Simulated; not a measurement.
Bond-angle distributions (per cent of the angles at each element, bins of 10°) of a relaxed model of amorphous indium oxide (In₂₄O₃₆) at 6.30 g/cm³. Level of theory: PBE, scalar-relativistic without spin-orbit coupling (plane waves to 420 eV, PAW).

Preparation: random packing, a CHGNet melt and quench, and a DFT relaxation. O atoms were pushed apart under 1.9 Å during the dynamics, to hinder bonds among them. The hot cell started wider than the set density and was brought back towards it in steps. It is the lowest in DFT energy of 2 quenches. It is a model cell: composition and starting density were chosen by hand, and all elements were melted together. No dispersion term was used. Its density started from a set value of 6.28 and ended at 6.30 g/cm³. The simulated quench (nominally 180 K/ps over its main leg) is rapid and tends to freeze in more defects than a deposited or slowly cooled glass has. Values belong to this one cell and scatter from quench to quench. The volume was free in the relaxation, at fixed shape. Stress components on the final sampling reach 1.4 GPa.

Neighbours within In-In 3.12 Å, In-O 2.72 Å, O-O 1.58 Å count as bonded. Two cations that share two anions don't count as bonded, nor two that share one unless they lie closer than In-In 3.04 Å.

```
angle (°)  at In  at O
---------  -----  ----
50-60          0     0
60-70          1     0
70-80         15     0
80-90         23     7
90-100        16    29
100-110       11    20
110-120        9    19
120-130        4    11
130-140        5     8
140-150        5     2
150-160        2     4
160-170        5     0
170-180        2     0
```

They go with these counts of neighbours within the cut-offs, cation contacts included: In mean 5.3, most often 5; O mean 3.6, most often 4.
